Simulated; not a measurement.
Start from Mg₂Ge in the anti-fluorite structure (space group Fm-3m, No. 225; a = 6.286 Å). Axes: x, y, z lie along the cube axes.

Calculations: LDA/PAW, no spin-orbit coupling.

For the base:

| Quantity | Result |
|---|---|
| Pressure | 0.0 GPa |
| Valley order | X along ⟨100⟩ 0.10 eV; L along ⟨111⟩ 1.10 eV; Γ 1.16 eV |
| Shortest interatomic distance | 2.722 Å |

Perturbation: the cell is stretched by 3.00 % along z with no lateral relaxation, atoms relaxed at fixed cell.

Problem. What does the calculation give for the pressure after the change?

Solution. The pressure (mean of the normal stresses, compression positive) goes from zero to -1.5 GPa.

Problem. Predict the new valley order.

Solution. The valley order (the lowest conduction-band minima on the path, energy above the VBM, named in the base's zone) becomes X along [100] 0.04 eV; X along [001] 0.17 eV; L along [1-11] 0.89 eV; Γ 0.93 eV (base: X along ⟨100⟩ 0.10 eV; L along ⟨111⟩ 1.10 eV; Γ 1.16 eV).

Problem. How does this affect the energy relative to the base?

Solution. The energy increases by 6.6 meV/atom.

Problem. What does the calculation give for the shortest interatomic distance after the change?

Solution. The shortest interatomic distance goes up by 0.0275 Å (2.722 Å → 2.750 Å).

The levels and masses belong to the bands next to the band gap. The cells carry an imposed strain or load. Whether these cells are dynamically stable was not tested. The final runs are not spin-polarised. Gaps under 0.05 eV, about the width of the smearing, are given as zero.
